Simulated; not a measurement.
Stackings of close-packed Ru layers, whether or not another structure of Ru lies lower:

A. Ru, stacking ACBCBCBABABACAC
B. Ru, stacking ACBACBCBACBABACBAC
C. Ru, stacking ACBCBC

The numbers are results of PBE (plane waves to 420 eV, PAW), not measurements. No spin–orbit coupling; the runs are not spin-polarised.

Task: Order them by energy over the cubic form, lowest first.

Result: A (-86 meV/atom), C (-67 meV/atom), B (-37 meV/atom)
